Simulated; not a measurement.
# Response to strain in InP

The parent structure is InP in the zinc blende structure (space group F-43m, No. 216; a = 5.907 Å). Axes: x, y, z lie along the cube axes.

Strains are applied to the cell and any free atomic positions relax; under biaxial strain the out-of-plane vector relaxes too.

Calculations: r2SCAN, spin-orbit coupling left out.

Notes on the quantities. energy relative to the base: free energy F; pressure: mean of the normal stresses, compression positive.

| change | energy relative to the base | space group | band gap | shortest interatomic distance | pressure |
|---|---|---|---|---|---|
| base | 0 meV/atom | F-43m (No. 216) | 1.03 eV | 2.558 Å | 0.00 GPa |
| biaxial strain −2.22 %, plane normal [001] | +7.7 meV/atom | I-4m2 (No. 119) | 1.06 eV | 2.541 Å | 1.48 GPa |
| biaxial strain −1.22 %, plane normal [001] | +2.3 meV/atom | I-4m2 (No. 119) | 1.05 eV | 2.548 Å | 0.79 GPa |
| isotropic strain −4.11 % | +97 meV/atom | F-43m (No. 216) | 1.75 eV | 2.453 Å | 11.41 GPa |
| isotropic strain −2.32 % | +29 meV/atom | F-43m (No. 216) | 1.44 eV | 2.498 Å | 5.64 GPa |
| uniaxial strain ε_xx = +1.56 % | +1.9 meV/atom | I-4m2 (No. 119) | 0.91 eV | 2.571 Å | -1.03 GPa |
| uniaxial strain ε_yy = +4.13 % | +13 meV/atom | I-4m2 (No. 119) | 0.72 eV | 2.594 Å | -2.55 GPa |
| tensor shear ε_xz = +1.42 % | +3.0 meV/atom | Imm2 (No. 44) | 0.92 eV | 2.550 Å | 0.01 GPa |
| tensor shear ε_yz = −0.50 % | +0.4 meV/atom | Imm2 (No. 44) | 0.99 eV | 2.555 Å | 0.00 GPa |
| tensor shear ε_xy = −1.59 % | +3.7 meV/atom | Imm2 (No. 44) | 0.90 eV | 2.549 Å | 0.01 GPa |

Whether these cells are dynamically stable was not tested.
